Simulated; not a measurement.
## Short convergence ladders for a (110) slab of InN (cut from a parent of space group no. 216; 12 atoms in the cell)

```yaml
crystal:
  lattice:
    - [4.95510, 0.00000, 0.00000]
    - [0.00000, 3.50379, 0.00000]
    - [0.00000, 0.00000, 22.75949]
  atoms:
    - { symbol: In, position: [0.00000, 0.75000, 0.38454] }
    - { symbol: In, position: [0.50000, 0.25000, 0.30756] }
    - { symbol: In, position: [0.00000, 0.75000, 0.53849] }
    - { symbol: In, position: [0.50000, 0.25000, 0.46151] }
    - { symbol: In, position: [0.00000, 0.75000, 0.69244] }
    - { symbol: In, position: [0.50000, 0.25000, 0.61546] }
    - { symbol: N, position: [0.25000, 0.75000, 0.30756] }
    - { symbol: N, position: [0.75000, 0.25000, 0.38454] }
    - { symbol: N, position: [0.25000, 0.75000, 0.46151] }
    - { symbol: N, position: [0.75000, 0.25000, 0.53849] }
    - { symbol: N, position: [0.25000, 0.75000, 0.61546] }
    - { symbol: N, position: [0.75000, 0.25000, 0.69244] }
```

Base method: LDA (PW92), default PAW files made with PBE (plane waves).

Base settings: basis.ecutwfc = 420 eV; kpoints.mp_grid.grid = 3 4 1; hamiltonian.xc = lda; hamiltonian.pseudopotentials = {kind: paw} (the program's default PAW files); scf.occupations.method = fermi_dirac; scf.occupations.width = 0.02 eV.

The count of work is k-points × plane waves × bands × iterations; it is no time. 

**The vacuum**

The mesh stays at the base's, so the ladder's end is converged at best in this setting alone.

Only quantities that move along the ladder and can be compared are tabulated.

| vacuum between outermost atoms (Å) | free energy less the last step's (meV/atom) | largest difference of a force vector from the last step's (eV/Å) | count of work / last |
|---|---|---|---|
| 3.0 | -92.62 | 1.360 | 0.30 |
| 4.0 | -18.61 | 0.315 | 0.33 |
| 5.0 | -3.38 | 0.063 | 0.31 |
| 6.0 | -0.58 | 0.013 | 0.42 |
| 7.0 | -0.08 | 0.003 | 0.41 |
| 8.0 | -0.04 | 0.001 | 0.43 |
| 10.0 | 0.04 | 0.000 | 0.48 |
| 12.0 | -0.02 | 0.000 | 0.53 |
| 14.0 | 0.01 | 0.000 | 0.59 |
| 17.0 | 0.04 | 0.000 | 0.67 |
| 20.0 | 0.02 | 0.000 | 0.74 |
| 25.0 | 0.00 | 0.000 | 0.87 |
| 30.0 | 0.00 | 0.000 | 1.0 |

Smallest vacuum between outermost atoms (Å) that holds the forces within 0.005 eV/Å of the last step, with all finer ones: 7.0, at 0.41 of the last step's count of work; the step before is off by 0.013 eV/Å.

Smallest vacuum between outermost atoms (Å) that holds the free energy within 5 meV/atom of the last step, with all finer ones: 5.0, at 0.31 of the last step's count of work; the step before is off by 19 meV/atom.

**The plane-wave cutoff**

The mesh stays at the base's, so the ladder's end is converged at best in this setting alone.

Only quantities that move along the ladder and can be compared are tabulated.

```csv
basis.ecutwfc,free energy less the last step's (meV/atom),largest difference of a force vector from the last step's (eV/Å),count of work / last
210 eV,3927.04,0.612,0.12
250 eV,979.48,0.123,0.18
295 eV,227.38,0.053,0.21
355 eV,35.52,0.012,0.28
420 eV,4.92,0.001,0.35
505 eV,0.57,0.000,0.46
630 eV,0.16,0.000,0.65
840 eV,0.00,0.000,1.0
```

Coarsest basis.ecutwfc that holds the forces within 0.02 eV/Å of the last step, with all finer ones: 355 eV, at 0.28 of the last step's count of work; the step before is off by 0.053 eV/Å.

Coarsest basis.ecutwfc that holds the free energy within 1 meV/atom of the last step, with all finer ones: 505 eV; the step before is off by 4.9 meV/atom.

On the base run: the starting cell has typed, rounded lattice constants, without a prior relaxation at this level. The slab is cut from that crystal, and its faces are unrelaxed. Its lattice was rescaled by up to half a per cent. Spin polarisation is off, though cut faces can carry moments; a gap of a slab can lie between surface states. In the base run, forces exceed 1 eV/Å.

Keys are those of the program.
